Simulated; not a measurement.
Starting structure for a constructed model of the (111) surface of fcc Rh, a layer of Mn in place of the second plane (bottom of the slab: a bare face, its two planes held).

```yaml
crystal:
  lattice:
    - [2.70822, 0.00000, 0.00000]
    - [-1.35411, 2.34539, 0.00000]
    - [0.00000, 0.00000, 27.50000]
  atoms:
    - { symbol: Rh, position: [0.33333, 0.66667, 0.29963] }
    - { symbol: Rh, position: [0.66667, 0.33333, 0.38004] }
    - { symbol: Rh, position: [0.00000, 0.00000, 0.46045] }
    - { symbol: Rh, position: [0.33333, 0.66667, 0.54086] }
    - { symbol: Mn, position: [0.66667, 0.33333, 0.62061] }
    - { symbol: Rh, position: [0.00000, 0.00000, 0.70037] }
```

Calculation: PBE (plane waves to 420 eV, PAW).

Slab: 6 atoms, 11.0 Å thick at the start with caps and adatoms (thin: gaps and levels are the slab's own); k 16x16x1, smearing 0.1 eV, dipole-corrected; 2 atoms held, the rest relaxed; symmetry of the start imposed; spin-polarised (Mn moments parallel within the layer, as the 1x1 cell forces), no spin-orbit, no U. Held atoms (counted from 1): 1, 2.

Which atoms move most when this structure relaxes, how far, and what energy is gained?

the energy falls by 0.17 eV. In PBE it is, or lies within 0.01 eV a 1x1 cell of, the lowest of the 2 structures of its composition computed so far; larger cells were not tried. Moves over a fifth of the largest (Å, atoms counted from 1):

| atom | Δx | Δy | Δz |
|---|---|---|---|
| Rh6 | 0.00 | 0.00 | -0.30 |
| Mn5 | 0.00 | 0.00 | -0.10 |

Path of the relaxation:

| step | E − E_final (eV) | largest force component (eV/Å) |
|---|---|---|
| 1 | 0.167 | 1.019 |
| 2 | 0.013 | 0.211 |
| 3 | 0.004 | 0.109 |
| 4 | 0.000 | 0.010 |
| 5 | 0.000 | 0.010 |
